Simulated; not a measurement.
## SiO2: pressure series

Consider SiO$_{2}$ (space group C222_1, No. 20; a = 4.994 Å, b = 8.838 Å, c = 8.330 Å).

Cell and atoms are relaxed at each pressure.

Computed with plane-wave PAW DFT at the PBEsol level (unnamed code 420 eV), scalar-relativistic without spin-orbit coupling.

Candidates:
(a) pressure 3 GPa
(b) pressure 1.5 GPa
(c) pressure 10 GPa
(d) pressure 5 GPa

Before the change:

```
Quantity    Value
--------  -------
Band gap  5.59 eV
```

Problem. Order them by band gap, lowest first.

Solution. (b) pressure 1.5 GPa (5.70 eV), (a) pressure 3 GPa (5.75 eV), (d) pressure 5 GPa (5.80 eV), (c) pressure 10 GPa (5.87 eV)

Load acts through the strain it causes; cell and atoms are relaxed under it. Stability against distortions was not tested. Competing high-pressure phases were not computed. The base started in P2_1 and relaxed to C222_1 at this level.
